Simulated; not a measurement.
The structure below was relaxed with r2SCAN, without spin-orbit coupling, at pressure 3 GPa.

```xyz
9
Lattice="4.7497 0.0000 0.0000 -2.3749 4.1134 0.0000 0.0000 0.0000 6.5375" Properties=species:S:1:pos:R:3 pbc="T T T"
Ta     2.3749     0.0000     0.0000
Ta     1.1874     2.0567     2.1792
Ta    -1.1874     2.0567     4.3583
Si     0.0000     1.3039     0.0000
Si     3.6205     0.6520     2.1792
Si     1.2456     3.4614     4.3583
Si     2.3749     2.8094     0.0000
Si    -1.2456     3.4614     2.1792
Si     1.1292     0.6520     4.3583
```

Task: Find the space group and the Wyckoff positions.

Result: Space group P6₂22 (No. 180); a = b = 4.7497 Å, c = 6.5375 Å, α = β = 90.00°, γ = 120.00°

```tsv
atom	site	symmetry	x	y	z
Ta	3c	222	0.5000	0.0000	0.0000
Si	6i	..2	0.1585	0.3170	0.0000
```

Task: Describe the coordination.

Result: The crystal has 9 atoms in its conventional cell. Cell: a = 4.7497 Å, b = 4.7497 Å, c = 6.5375 Å, α = 90.00°, β = 90.00°, γ = 120.00°. Ta is coordinated by 10 Si at 2.593–2.809 Å and 4 Ta at 3.223 Å. Si sees 5 Ta at 2.593–2.809 Å; Si-Si contacts are not counted here, though the nearest neighbours of each Si are two Si at 2.539 Å. (Neighbours: up to the widest gap in distance over summed covalent radii, below 1.35, at either atom; cation-cation and far metal-metal contacts left out.)

Load acts through the strain it causes; cell and atoms are relaxed under it. Whether these cells are dynamically stable was not tested. All final runs are without spin polarisation. The cell was made from TaSi₂ (space group P6_222, No. 180) by this change: pressure 3 GPa.
